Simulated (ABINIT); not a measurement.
## σyy against uniaxial strain in rock-salt MgSe (space group 225): C12 (ABINIT, LDA)

```
CELL_PARAMETERS angstrom
      0.00000     2.69705     2.69705
      2.65659     0.00000     2.69705
      2.65659     2.69705     0.00000
ATOMIC_POSITIONS crystal
  Mg 0.00000 0.00000 0.00000
  Se 0.50000 0.50000 0.50000
```

Level of theory: LDA (PW92), norm-conserving pseudopotentials (PseudoDojo nc-sr-04 LDA standard) (plane waves; ABINIT 10.0.3). Settings: pseudos = [Mg.upf, Se.upf]; ecut = 112 Ry; occopt = 3; tsmear = 0.00036749 Ha; ngkpt = 12 12 12; nshiftk = 1; shiftk = 0 0 0; potentials = PseudoDojo nc-sr-04 LDA standard; nband = 18; kptopt = 1; nstep = 50; toldfe = 1e-09 Ha. The cell above is the first row's. The rows stretch one cube axis (x) by the strain ε and hold the other two. Stress is positive in tension. In all rows fractional positions and the k mesh are held.

| ε (%) | σyy (GPa) |
|---|---|
| -1.5 | ? |
| -1.0 | -0.357 |
| -0.5 | -0.172 |
| 0.0 | 0.009 |
| 0.5 | 0.186 |
| 1.0 | 0.359 |
| 1.5 | 0.528 |
| 2.0 | 0.693 |

The 7 complete rows are fitted with a parabola, σyy against ε. Least squares gives σyy = 0.0090 + 0.35800·ε - 0.00800·ε². Residuals (row less fit): 0.0000, 0.0000, 0.0000, 0.0000, 0.0000, 0.0000, 0.0000; standard error 0.0000 (degrees of freedom: 4). The slope at ε = 0, 0.35800 GPa per cent, gives C12 ≈ 100 × 0.35800 = 36 GPa, for the static lattice.

Q: Predict the withheld σyy at ε = -1.5 from the fit, and compare with the calculation.

A: σyy = 0.0090 + 0.35800 × (-1.5) - 0.00800 × (-1.5)² = -0.5460 GPa. The calculation gives -0.547 GPa, 0.0010 GPa below the prediction (0.1 % of the range of σyy in the table). The row lies outside the fitted rows, so this is an extrapolation.

Carrying the step between the two nearest rows on in a straight line would have given -0.542, off by 0.005; series whose last step already gives the withheld value aren't shown. The reference cell has the volume at which an earlier scan in this program and functional put its minimum by a fit. This is one of several polymorphs. The runs keep the symmetry of the cell, so they don't test it for distortions. The unstrained cell stands at a pressure of -0.01 GPa, and the constants belong to that pressure. By symmetry this strain leaves no force on the atoms; the largest in the rows is 0.000 eV/Å. Cutoffs and mesh are single choices, not tested for convergence of this quantity. Series with a scatter that would blur these digits, or in which a gap closes, are not shown. Strain series were run only where this level's volume lies within 10 % of a first guess from the measured size.
